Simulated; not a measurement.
CdSe, response to strain

The reference is CdSe in the zinc blende structure (space group F-43m, No. 216; a = 6.133 Å). Axes: x, y, z lie along the cube axes.

The strain along z is applied with the other cell strains held at zero, and any free atomic positions relax.

Method: r2SCAN (plane waves to 500 eV, PAW, without spin-orbit coupling).

Notes on the quantities. energy relative to the base: free energy F.

```tsv
uniaxial strain ε_zz (%)	energy relative to the base (meV/atom)
-3	5.2
-2.5	3.6
-2	2.3
-1.5	1.3
-1	0.6
-0.5	?
0	0.0
```

Question: Fit ΔE = Aε² + Bε³ (ε in %) to the rows shown and predict the withheld row.

Answer: Least squares on the printed values gives A = 0.577 and B = -0.00021 meV/atom (largest residual 0.0 meV/atom); this predicts 0.1 meV/atom, and the run gives 0.2 meV/atom. The two differ by no more than the rounding of the printed energies, which is coarse for so small a strain. B can't be told from zero at this rounding, so the rows show a parabola and no resolved cubic term.

No phonon test of stability was made.

The program is a quantum-chemistry and plane-wave code.
